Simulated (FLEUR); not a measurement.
## Short convergence ladders for Pd (Fm-3m, 1 atom in the cell)

```
Pd
1.0
    0.00000     1.95084     1.95084
    1.95084     0.00000     1.95084
    1.95084     1.95084     0.00000
Pd
1
Direct
  0.00000   0.00000   0.00000
```

Base method: PBE, all-electron FLAPW (FLEUR), scalar-relativistic valence.

Base settings: Kmax = 4.1 1/bohr; GmaxXC = 12.3 1/bohr; xcFunctional = pbe; jspins = 1; l_soc = F; mode = hist; fermiSmearingEnergy = 0.00367493 Htr; mesh (inpgen div1-3) = 10 10 10; inpgen gamma flag = true; Gmax = 12.3 1/bohr.

**The width of Fermi-Dirac smearing**

In this ladder: kpt_div = 16 16 16.

Narrow widths need finer meshes than wide ones, so the last steps can hold mesh noise.

Only quantities that move along the ladder and can be compared are tabulated; the force on the single atom is zero by symmetry.

```csv
fermiSmearingEnergy,free energy less the last step's (meV/atom),energy extrapolated to zero width less the last step's (meV/atom)
0.0367493 Htr,-1538.05,-252.79
0.0183747 Htr,-468.90,-96.24
0.0110248 Htr,-187.89,-41.56
0.00734986 Htr,-80.58,-16.84
0.00367493 Htr,0.00,0.00
```

Widest fermiSmearingEnergy that holds the energy extrapolated to zero width within 2 meV/atom: not settled: the last two steps still differ by 17 meV/atom, over half the tolerance, so the ladder does not show it.

Widest fermiSmearingEnergy that holds the free energy within 5 meV/atom: not settled: the last two steps still differ by 81 meV/atom, over half the tolerance, so the ladder does not show it.

The extrapolation to zero width removes most of the smearing's effect on the energy.

**The mesh under tetrahedron occupations**

In this ladder: mode = tetra; fermiSmearingEnergy = 0.0001 Htr.

Only quantities that move along the ladder and can be compared are tabulated.

```csv
kpt_div,free energy less the last step's (meV/atom)
6 6 6,139.96
7 7 7,89.34
9 9 9,60.75
11 11 11,38.78
14 14 14,22.99
18 18 18,11.86
22 22 22,6.61
27 27 27,2.83
34 34 34,0.00
```

Coarsest kpt_div that holds the free energy within 5 meV/atom: not settled: the last two steps still differ by 2.8 meV/atom, over half the tolerance, so the ladder does not show it.

On the base run: the starting cell has typed, rounded lattice constants, without a prior relaxation at this level. Its lattice was rescaled by up to half a per cent. Spin polarisation is off. Values depend on the basis (sphere radii, cutoffs, local orbitals), which need not be converged.

Left out of this page: 1 run of the series outside the window shown, repeating another row's setting, or not comparable.
